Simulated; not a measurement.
Start of a relaxation of Bi2Se3 on Bi2Se3:

```
CELL_PARAMETERS angstrom
      4.12556     0.00000     0.00000
     -2.06278     3.57284     0.00000
      0.00000     0.00000    35.90000
ATOMIC_POSITIONS crystal
  Se 0.33333 0.66667 0.25070
  Bi 0.66667 0.33333 0.29805
  Se 0.00000 0.00000 0.35376
  Bi 0.33333 0.66667 0.40947
  Se 0.66667 0.33333 0.45682
  Se 0.66667 0.33333 0.54318
  Bi 0.00000 0.00000 0.59053
  Se 0.33333 0.66667 0.64624
  Bi 0.66667 0.33333 0.70195
  Se 0.00000 0.00000 0.74930
```

These are PBE (plane waves to 420 eV, PAW) values and carry that method's errors. Spin–orbit coupling is left out. Its k-point mesh 9×9×1, Fermi–Dirac width 0.01 eV. A dipole correction is on.

Without a dispersion term the force test is met over a range of spacings. Held fixed: the whole cell; free forces relaxed under 0.012 eV/Å.

Question: What does it relax into, and how much energy is released?

Answer: The energy falls by 0.260 eV, and the end has space group P-3m1, which the start had and the run cannot lower; the largest move of an atom within the cell is 0.578 Å (Se6).

```
CELL_PARAMETERS angstrom
      4.12556     0.00000     0.00000
     -2.06278     3.57284     0.00000
      0.00000     0.00000    35.90000
ATOMIC_POSITIONS crystal
  Se 0.33333 0.66667 0.24189
  Bi 0.66667 0.33333 0.28623
  Se 0.00000 0.00000 0.34129
  Bi 0.33333 0.66667 0.39635
  Se 0.66667 0.33333 0.44074
  Se 0.66667 0.33333 0.55926
  Bi 0.00000 0.00000 0.60365
  Se 0.33333 0.66667 0.65871
  Bi 0.66667 0.33333 0.71377
  Se 0.00000 0.00000 0.75811
```
